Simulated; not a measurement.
**(CdS)1/(MgSe)3 wurtzite (0001) superlattice on CdS (MgSe held in this type, which need not be the stable form)**

A (0001) superlattice of 1 layers of CdS and 3 of MgSe (both in the wurtzite type), in-plane lattice that of CdS; the cell holds Cd1S1Mg3Se3 (MgSe held in this type, which need not be the stable form).

Level of theory: PBE (plane waves to 420 eV, PAW). Spin–orbit coupling is left out; PBE gaps are too small against experiment. Its k-point mesh 9×9×2, Fermi–Dirac width 0.01 eV.

```
Property                                                                                 Value
-----------------------------------------------------------------------  ---------------------
period                                                                                 13.83 Å
in-plane lattice vector                                                                4.196 Å
strain of bulk MgSe held on this lattice, in plane and along the normal  -1.43 %, then +1.27 %
PBE gap of the superlattice over the mesh and listed points off it                     1.70 eV
```

```
CELL_PARAMETERS angstrom
      4.19629     0.00000     0.00000
     -2.09815     3.63410     0.00000
      0.00000     0.00000    13.83398
ATOMIC_POSITIONS crystal
  Cd 0.33333 0.66667 0.01066
  S  0.33333 0.66667 0.19590
  Mg 0.66667 0.33333 0.24526
  Se 0.66667 0.33333 0.43323
  Mg 0.33333 0.66667 0.49636
  Se 0.33333 0.66667 0.68429
  Mg 0.66667 0.33333 0.74724
  Se 0.66667 0.33333 0.93546
```
